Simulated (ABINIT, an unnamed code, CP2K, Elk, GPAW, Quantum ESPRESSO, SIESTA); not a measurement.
# Code comparison for K2Se (Fm-3m, 3 atoms in the cell)

Self-consistent single point.

```xyz
3
Lattice="0.0000 3.8360 3.8360 3.8360 0.0000 3.8360 3.8360 3.8360 0.0000" Properties=species:S:1:pos:R:3 pbc="T T T"
K      1.9180     1.9180     1.9180
K      5.7539     5.7539     5.7539
Se     0.0000     0.0000     0.0000
```

All programs got the same cell, k-point mesh and kind of occupations (some realise fixed ones as a very narrow smearing) (in the unnamed code's words: kpoints.mp_grid.grid = 8 8 8; scf.occupations.method = fixed); potentials, basis and cutoffs are each program's usual ones.

```csv
code,model,pressure (GPa),gap on the mesh (eV),k-points,cutoff
CP2K,"LDA (Pade form), GPW, DZVP-MOLOPT-SR-GTH basis, GTH-PADE potentials (GTH_POTENTIALS)",-1.34,1.965,260,grid 500 Ry
GPAW,"LDA (Perdew-Wang 92), GPAW PAW datasets LDA (gpaw-data 1.0.1)",-1.52,1.906,29,550 eV
unnamed code,"LDA (PW92), PAW files made with PBE",-1.47,1.899,29,default
Quantum ESPRESSO,"LDA (PZ), GBRV 1.5 ultrasoft (LDA) pseudopotentials",-2.20,1.898,29,40 Ry
ABINIT,"LDA (PW92), norm-conserving pseudopotentials (PseudoDojo nc-sr-04 LDA standard)",-1.47,1.899,29,43 Ha
SIESTA,"LDA PW92, numerical atomic orbitals DZP, PseudoDojo LDA standard norm-conserving potentials (rewritten from UPF to PSML)",-1.55,1.644,296,grid 350 Ry
Elk,"LDA (PW92), all-electron FP-LAPW, Elk's shipped species files, APW+lo basis with extra local orbitals",–,1.916,29,rgkmax 8
```

A dash marks a value that a program does not give, or that is left out as unsure.

Gaps are read on the mesh.

The spread over the programs that give each value: pressure within 0.86 GPa; gap on the mesh within 0.321 eV.

The starting cell comes from a database of computed structures (which also holds hypothetical and non-ambient phases and stackings), without a prior relaxation at this level.

**Question.** Why do the programs differ, and what cannot be compared?

**Answer.** Differences of this kind can come from the potentials, where these differ, and from what each basis and cutoff leave unconverged. The valence holds different numbers of electrons (CP2K 24, GPAW 24, the unnamed code 34, Quantum ESPRESSO 24, ABINIT 34, SIESTA 34). The zero of total energies and Fermi levels follows the potentials and each program's conventions, so they are not compared here. CP2K and SIESTA use small atom-centred bases, whose incompleteness enters pressures, forces and empty levels differently from a plane-wave cutoff. Elk treats all electrons, but the usual bases taken here (sphere radii, linearisation, local orbitals, empty states) were not tested for convergence, so the values are no reference for the others. The unnamed code's pressure is given at a fixed set of plane waves, as the other plane-wave codes print theirs. The same LDA comes in different parametrisations, which differ slightly. The programs reduce the same mesh by symmetry to different extents, which changes the work and not the result. In the gap, SIESTA (by 0.255) lies more than 0.12 eV from the median of the plane-wave programs.

Left out of this page: FLEUR (with a known weakness of the program).

Keys are those of the unnamed code.
